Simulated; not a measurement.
Subject: the energy of the reaction as written. Reaction: 192 Si (diamond) → cell A. A negative value means that the right-hand side lies lower.

Cell A: a cell of 192 sites of Si (diamond, Fd-3m) with composition Si192, with 7 sites empty, 0 held by another element and 7 atoms off the sites; atoms over 4.5 Å from these centres sit 0.12 Å off their sites on average, so the host itself has distorted: the cell holds two opposite partial dislocations, with lines along the third cell vector and a stacking fault between them, not separate vacancies and interstitials; spin state with PBE: run without spin, k-point mesh 1×1×2.
```xyz
192
Lattice="26.7974 0.0000 0.0000 0.0000 18.9486 0.0000 0.0000 0.0000 7.7357" Properties=species:S:1:pos:R:3 pbc="T T T"
Si     1.2136     0.6000     1.9471
Si     4.5471     0.6525    -0.0270
Si     3.4481     1.4265     1.9304
Si     3.5002     3.8028     1.9848
Si     0.0893     1.3646     0.0215
Si     0.1275     3.7311     0.0551
Si     2.3575     4.5650     0.0590
Si     2.3808     6.9287     0.0820
Si     5.7483     4.6225     2.0149
Si     5.8028     7.0093     2.0819
Si     1.2388     7.6961     2.0029
Si     4.6159     7.7526     0.1229
Si     1.2117     0.6038     5.8156
Si     4.5460     0.6624     3.8706
Si     3.4357     1.4584     5.8009
Si     3.4913     3.8254     5.8548
Si     0.0897     1.3653     3.8880
Si     0.1294     3.7338     3.9209
Si     2.3623     4.5687     3.9156
Si     2.3890     6.9360     3.9401
Si     5.7438     4.6309     5.8856
Si     5.7901     7.0190     5.9537
Si     1.2541     7.6909     5.8684
Si     4.6335     7.7534     3.9771
Si     1.1065    10.0569     1.9234
Si     4.4051    10.1016    -0.0756
Si     3.2888    10.8713     1.8506
Si     3.3579    13.2517     1.8544
Si     0.0630    10.8326    -0.0329
Si     0.0355    13.2010    -0.0276
Si     2.2526    14.0270     7.6665
Si     2.2808    16.3981     7.6941
Si     5.5265    14.2039     1.7480
Si     5.5783    16.5296     1.8362
Si     1.1723    17.1778     1.9051
Si     4.4978    17.2372     7.6230
Si     1.2141    10.0550     5.7688
Si     4.5414    10.1029     3.6980
Si     3.4379    10.8882     5.6665
Si     3.3569    13.2472     5.7148
Si     0.0490    10.8354     3.8739
Si     0.0333    13.2037     3.8476
Si     2.2482    14.0331     3.7970
Si     2.2786    16.4029     3.8327
Si     5.5732    14.0252     5.5832
Si     5.6161    16.4023     5.6879
Si     1.1668    17.1807     5.7745
Si     4.4931    17.2514     3.8051
Si     7.8929     0.6255     1.9157
Si    11.2463     0.4992     0.0321
Si    10.1491     1.3312     1.9858
Si    10.1981     3.6920     2.1531
Si     6.7910     1.4324    -0.0075
Si     6.8490     3.8074     0.0842
Si     9.1136     4.5193     0.2359
Si     9.1811     6.8896     0.4268
Si    12.4555     4.3837     2.1836
Si    12.5147     6.7374     2.3474
Si     8.0957     7.7094     2.3957
Si    11.4507     7.6174     0.4625
Si     7.8876     0.6129     5.7831
Si    11.2483     0.5140     3.8975
Si    10.1472     1.3164     5.8561
Si    10.2001     3.6750     6.0229
Si     6.7920     1.4365     3.8639
Si     6.8506     3.8126     3.9565
Si     9.1153     4.5255     4.1175
Si     9.1867     6.9009     4.3176
Si    12.4547     4.3800     6.0561
Si    12.5093     6.7340     6.2379
Si     8.0637     7.7517     6.2806
Si    11.4702     7.6032     4.3363
Si     8.5320     9.9932     3.0140
Si    11.7540     9.9714     0.8889
Si     9.6414    10.8076     1.1290
Si     9.9448    13.1616     1.5554
Si     6.4807    11.0763     0.2932
Si     6.6255    13.3660     7.5645
Si     8.8808    14.0416     7.4062
Si     8.9400    16.3953     7.5700
Si    12.2144    13.8894     1.5911
Si    12.2819    16.2597     1.7820
Si     7.8412    17.2154     1.7904
Si    11.1973    17.0870     7.6005
Si     8.3769    10.0665     6.9378
Si    11.8007     9.9507     4.7390
Si     9.5948    10.8283     5.0146
Si     9.9253    13.1758     5.4173
Si     6.5115    11.0742     2.7717
Si     6.6569    13.3010     3.5743
Si     8.8861    14.0450     3.5157
Si     8.9408    16.3990     3.6975
Si    12.2088    13.8781     5.4361
Si    12.2801    16.2535     5.6361
Si     7.8423    17.1971     5.6571
Si    11.1954    17.1040     3.7307
Si    14.6045     0.3981     2.0254
Si    17.9474     0.4039     0.0875
Si    16.8483     1.1779     2.0449
Si    16.8977     3.5418     2.1306
Si    13.5026     1.2049     0.1022
Si    13.5543     3.5636     0.2274
Si    15.8172     4.2494     0.1816
Si    15.8690     6.5751     0.2698
Si    19.1147     4.3809     2.0595
Si    19.1429     6.7520     2.0872
Si    14.7699     7.4130     2.1891
Si    18.0376     7.5273     0.1634
Si    14.6035     0.3939     5.8898
Si    17.9598     0.3720     3.9527
Si    16.8495     1.1680     5.8831
Si    16.9024     3.5276     5.9485
Si    13.5078     1.2175     3.9705
Si    13.5531     3.5819     4.0965
Si    15.7793     4.3767     4.0658
Si    15.8222     6.7538     4.1704
Si    19.1169     4.3761     5.9209
Si    19.1473     6.7459     5.9566
Si    14.7386     7.4780     6.1793
Si    18.0386     7.5318     4.0388
Si    14.9148     9.7027     1.7247
Si    18.1067     9.9077     0.1673
Si    16.9904    10.6774     2.0934
Si    16.7795    13.0264     1.8950
Si    12.8634    10.7858     6.7396
Si    13.2998    13.0696     7.3579
Si    15.5927    13.7697     7.6717
Si    15.6472    16.1565     7.7387
Si    19.0147    13.8503     1.9358
Si    19.0379    16.2140     1.9589
Si    14.5465    16.9716     1.9336
Si    17.8953    16.9762     0.0331
Si    14.8840     9.7048     6.9819
Si    17.9576     9.8908     4.0872
Si    16.8540    10.6761     6.0556
Si    16.7620    13.0256     5.7765
Si    13.0186    10.7125     2.8158
Si    13.3318    13.0273     3.4731
Si    15.6053    13.7600     3.7999
Si    15.6517    16.1481     3.8680
Si    19.0065    13.8430     5.8135
Si    19.0331    16.2103     5.8380
Si    14.5449    16.9664     5.7971
Si    17.9041    16.9536     3.8989
Si    21.3062     0.4658     1.9964
Si    24.6580     0.5329     0.0394
Si    23.5349     1.2975     1.9784
Si    23.5707     3.6635     2.0085
Si    20.1819     1.2304     0.0708
Si    20.2232     3.6012     0.1128
Si    22.4493     4.4343     0.0831
Si    22.4727     6.8044     0.1019
Si    25.7975     4.4937     1.9918
Si    25.8149     6.8594     2.0064
Si    21.3600     7.5780     2.0455
Si    24.6941     7.6336     0.0721
Si    21.3058     0.4651     5.8656
Si    24.6569     0.5333     3.9056
Si    23.5360     1.2971     5.8480
Si    23.5732     3.6652     5.8793
Si    20.1838     1.2266     3.9380
Si    20.2286     3.5983     3.9791
Si    22.4539     4.4284     3.9506
Si    22.4754     6.7964     3.9692
Si    25.8021     4.4971     5.8603
Si    25.8211     6.8649     5.8739
Si    21.3622     7.5753     5.9061
Si    24.6942     7.6315     3.9417
Si    21.3325     9.9464     2.0508
Si    24.6468    10.0018     0.0303
Si    23.5460    10.7772     1.9875
Si    23.4988    13.1454     1.9458
Si    20.2890    10.7221     0.0944
Si    20.1566    13.0829     0.0150
Si    22.3779    13.9196     0.0115
Si    22.3954    16.2853     0.0261
Si    25.7201    13.9746     1.9160
Si    25.7435    16.3447     1.9348
Si    21.2680    17.0479     1.9628
Si    24.6221    17.1155     0.0093
Si    21.3465     9.9436     5.8797
Si    24.6524     9.9999     3.9148
Si    23.5404    10.7791     5.8388
Si    23.4987    13.1475     5.8119
Si    20.1814    10.7240     3.9848
Si    20.1414    13.0881     3.8853
Si    22.3717    13.9141     3.8797
Si    22.3907    16.2819     3.8933
Si    25.7174    13.9826     5.7844
Si    25.7389    16.3506     5.8030
Si    21.2661    17.0452     5.8327
Si    24.6196    17.1138     3.8744
```

Reference: Si (diamond, Fd-3m), 192 atoms in the cell, the relaxed perfect crystal repeated, atoms not moved again, k-point mesh 1×1×2 on the run's own vectors.

Plane-wave PAW calculations with the program, its default PAW set, cutoff 420 eV, 500 eV for r2SCAN. The structures are at rest with PBE, within the held lattices; other levels are single points on them. Neutral cells; Fermi-Dirac smearing of at most 0.05 eV in the solids, energies taken to zero width. The lattices are those relaxed with PBE, so at other levels the solids can be strained, which adds to the spread. Larger cells are relaxed from a start prepared with the learned potential CHGNet till forces fall under 0.03 eV/Å, which some starts already meet. A dispersion term (D3(BJ), or D4 for r2SCAN) was computed beside these levels and is taken off wherever the name lacks it. The PAW files were made for PBE and serve at the other functionals too. Space groups of crystals are read within 0.01 Å. No zero-point or thermal terms. No structure search was made; lower ones may exist. No correction for cell size. The host distorts throughout a defect's cell, so the value holds the energy of that distortion too.

### Question
Estimate the value that r2SCAN returns for this input.

### Answer
5.83 eV, for 192 Si (diamond) → cell A.

### Question
What do the other levels give, and how wide is the spread?

### Answer
| Functional | value (eV) | less r2SCAN |
|---|---|---|
| PBE | 5.19 | -0.64 |
| HSE06 | 5.80 | -0.03 |

The levels shown span 0.64 eV, from PBE (5.19) to r2SCAN (5.83).
